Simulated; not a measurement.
**A hop of the Se vacancy in BeSe (F-43m), charge state +2**

Consider Se vacancy in BeSe (F-43m), charge state +2. Calculation: PBE, PAW (plane waves to 420 eV).

Cell of 64 host sites held at the relaxed PBE lattice; the Γ point alone; Fermi-Dirac width 0.01 eV, spin-restricted; finite-size errors left in. Energies are static. The charge state is imposed; whether it is stable for some Fermi level was not computed. Forms of the defect that were not tried may lie lower.

Barriers: single points on a 2×2×2 k-point mesh shifted by half a step at the bands' geometries (they differ from the bands' own by up to 0.28 eV, and are uncertain by about as much).

```
Route                                       Start site over the lowest site run (eV)  Hop (Å)  Forward barrier (eV)  Backward barrier (eV)                 Neighbours at the start    Neighbours at the saddle  Saddle order  Forward, on the band's own sampling (eV)
------------------------------------------  ----------------------------------------  -------  --------------------  ---------------------  --------------------------------------  --------------------------  ------------  ----------------------------------------
a nearby Se atom hops onto the vacant site                                      0.00     3.69                  2.19                   2.19  Be at 2.15, 2 Be at 2.25, Be at 2.27 Å  Be at 2.07, 2 Be at 2.41 Å   first order                                      1.91
```

Paths come from climbing-image nudged elastic band runs.  
